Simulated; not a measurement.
The reference is ZnS in the zinc blende structure (space group F-43m, No. 216; a = 5.443 Å). Axes: x, y, z lie along the cube axes.

One thing is altered: the cell is compressed by 2.50 % along z with no lateral relaxation; the atoms relax in the strained cell.

Computed with DFT with PBE, PAW potentials and a 420 eV plane-wave cutoff, scalar-relativistic without spin-orbit coupling.

Problem. Give the band edges at the high-symmetry points of the new zone, measured from its valence-band maximum.

Solution. 
```
point  valence edge (eV)  conduction edge (eV)
-----  -----------------  --------------------
Γ                   0.00                  2.07
X                  -2.22                  3.38
P                  -2.76                  5.74
N                  -0.86                  3.25
M                  -2.38                  3.26
S                  -2.00                  3.90
S₀                 -2.00                  3.90
R                  -2.79                  5.52
G                  -2.79                  5.52
```

The gap is 2.07 eV, direct at Γ.

Whether these cells are dynamically stable was not tested. k-point labels follow each cell's own Brillouin zone.
